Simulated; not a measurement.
A structure of (ZnS)1/(CdS)7 wurtzite (10-10) superlattice on ZnS (ZnS held in this type, which need not be the stable form) off equilibrium:

```xyz
32
Lattice="3.8452 0.0000 0.0000 0.0000 6.3057 0.0000 0.0000 0.0000 30.2717" Properties=species:S:1:pos:R:3 pbc="T T T"
Zn     0.0000     0.0000     0.0000
S      0.0000     2.3709     0.0000
Zn     1.9226     3.1528     1.1100
S      1.9226     5.5238     1.1100
Cd     1.9226     0.0000     3.5029
S      1.9226     2.3709     3.5029
Cd     0.0000     3.1528     4.7858
S      0.0000     5.5238     4.7858
Cd     0.0000     0.0000     7.3517
S      0.0000     2.3709     7.3517
Cd     1.9226     3.1528     8.6347
S      1.9226     5.5238     8.6347
Cd     1.9226     0.0000    11.2005
S      1.9226     2.3709    11.2005
Cd     0.0000     3.1528    12.4835
S      0.0000     5.5238    12.4835
Cd     0.0000     0.0000    15.0494
S      0.0000     2.3709    15.0494
Cd     1.9226     3.1528    16.3323
S      1.9226     5.5238    16.3323
Cd     1.9226     0.0000    18.8982
S      1.9226     2.3709    18.8982
Cd     0.0000     3.1528    20.1812
S      0.0000     5.5238    20.1812
Cd     0.0000     0.0000    22.7471
S      0.0000     2.3709    22.7471
Cd     1.9226     3.1528    24.0300
S      1.9226     5.5238    24.0300
Cd     1.9226     0.0000    26.5959
S      1.9226     2.3709    26.5959
Cd     0.0000     3.1528    27.8788
S      0.0000     5.5238    27.8788
```

Method: PBE (plane waves to 420 eV, PAW). Spin–orbit coupling is left out. Its k-point mesh 6×4×1, Fermi–Dirac width 0.01 eV.

What forces act on the atoms (eV/Å, in the order given), and what is the pressure?


```
atom     Fx      Fy      Fz
----  -----  ------  ------
Zn1   0.000  -0.018  -0.347
S2    0.000  -0.328   0.509
Zn3   0.000  -0.018   0.347
S4    0.000  -0.328  -0.509
Cd5   0.000  -0.656  -0.292
S6    0.000   0.916  -1.242
Cd7   0.000  -0.686   0.798
S8    0.000   0.781   1.115
Cd9   0.000  -0.755  -0.799
S10   0.000   0.737  -1.015
Cd11  0.000  -0.726   0.782
S12   0.000   0.736   1.004
Cd13  0.000  -0.738  -0.781
S14   0.000   0.735  -0.996
Cd15  0.000  -0.734   0.778
S16   0.000   0.735   0.995
Cd17  0.000  -0.735  -0.778
S18   0.000   0.735  -0.994
Cd19  0.000  -0.735   0.778
S20   0.000   0.735   0.994
Cd21  0.000  -0.734  -0.778
S22   0.000   0.735  -0.995
Cd23  0.000  -0.738   0.781
S24   0.000   0.735   0.996
Cd25  0.000  -0.726  -0.782
S26   0.000   0.736  -1.004
Cd27  0.000  -0.755   0.799
S28   0.000   0.737   1.015
Cd29  0.000  -0.686  -0.798
S30   0.000   0.781  -1.115
Cd31  0.000  -0.656   0.292
S32   0.000   0.916   1.242
```

Pressure: 7.99 GPa.
